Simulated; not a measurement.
ZrO2: alloy series

Consider ZrO2 in the fluorite structure (space group Fm-3m, No. 225; a = 5.116 Å).

The other end (x = 1) is HfO2 in the fluorite structure (space group Fm-3m, No. 225): 11.04 Å³/atom, gap 3.75 eV; this end may not be an ambient phase.

Hf replaces a fraction x of Zr; each row is one arrangement (x, atoms in the cell, starting space group or random), fully relaxed.

Computed with Kohn–Sham DFT with the PBE functional, run with PAW and 420 eV plane waves, without spin-orbit coupling.

```tsv
Hf fraction x	volume per atom (Å³/atom)
0	11.158
0.25 (Pmmm, 12 atoms)	?
0.333 (I4/mmm, 9 atoms)	11.118
0.5 (Pmmn, 12 atoms)	11.098
0.5 (P4/nmm, 12 atoms)	11.098
0.667 (P-3m1, 9 atoms)	11.078
0.75 (Cmmm, 12 atoms)	11.068
0.75 (Pmmm, 12 atoms)	11.068
0.75 (Pm-3m, 12 atoms)	11.068
1	11.039
```

**Question.** Fit V(x) = (1 − x) V(0) + x V(1) − b x(1 − x) with the ends held (b = 0 is Vegard's rule) to the rows shown and predict the withheld row.

**Answer.** Least squares on the printed values gives b = 0.00 Å³/atom, against 11.128 Å³/atom from the straight line alone (largest residual 0.000 Å³/atom); this predicts 11.128 Å³/atom, and the run gives 11.128 Å³/atom, in agreement.

Each cell is one ordered arrangement of few atoms, which overstates ordering effects compared with a random alloy. Spin-orbit coupling, missing from the scalar runs, can matter with Hf. Whether these cells are dynamically stable was not tested. This is not the structure that ZrO2 has at room temperature and ambient pressure. This is not the structure that HfO2 has at room temperature and ambient pressure.
